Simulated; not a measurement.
Carrier doping in PbTiO3

Start from PbTiO3 (space group P4mm, No. 99).

```yaml
crystal:
  lattice:
    - [3.83905, 0.00000, 0.00000]
    - [0.00000, 3.83905, 0.00000]
    - [0.00000, 0.00000, 4.78148]
  atoms:
    - { symbol: Ti, position: [0.50000, 0.50000, 0.48107] }
    - { symbol: Pb, position: [0.00000, 0.00000, 0.04008] }
    - { symbol: O, position: [0.50000, 0.50000, 0.84497] }
    - { symbol: O, position: [0.50000, 0.00000, 0.36994] }
    - { symbol: O, position: [0.00000, 0.50000, 0.36994] }
```

Carriers are added at fixed cell with a uniform background; the Fermi–Dirac width is that of 300 K.

The values are results of PBE (PAW, without spin-orbit coupling), not measurements.

Notes on the quantities. Fermi level from band edge: Fermi level relative to the doped band's edge (positive inside the band; to 0.05 eV).

| variant | Fermi level from band edge | largest internal atomic displacement | gap between the host's bands | gap character |
|---|---|---|---|---|
| undoped | – | – | 1.97 eV | indirect, X → Z |
| electrons 3.0×10^21 cm⁻³ | +0.35 eV | 0.014 Å | 2.25 eV | indirect, X → Z |
| electrons 7.0×10^21 cm⁻³ | +0.55 eV | 0.033 Å | 2.47 eV | indirect, X → Z |
| electrons 1.0×10^22 cm⁻³ | +0.80 eV | 0.049 Å | 2.41 eV | indirect, X → Z |
| electrons 2.0×10^22 cm⁻³ | +1.10 eV | 0.190 Å | 2.08 eV | indirect, M → X |
| holes 3.0×10^21 cm⁻³ | +0.50 eV | – | 1.97 eV | indirect, X → Z |
| holes 7.0×10^21 cm⁻³ | +0.70 eV | 0.016 Å | 1.97 eV | indirect, X → Z |
| holes 1.0×10^22 cm⁻³ | +0.85 eV | 0.025 Å | 1.92 eV | indirect, X → Z |
| holes 2.0×10^22 cm⁻³ | +1.15 eV | 0.104 Å | 1.70 eV | indirect, X → Z |

Carriers are added with a uniform compensating background; total energy and stress of such cells depend on the potential's zero and are not compared; many-body gap narrowing is missing at this level. Spin-orbit coupling, missing from the scalar runs, can matter with Pb. Stability against distortions was not tested. All final runs are without spin polarisation.
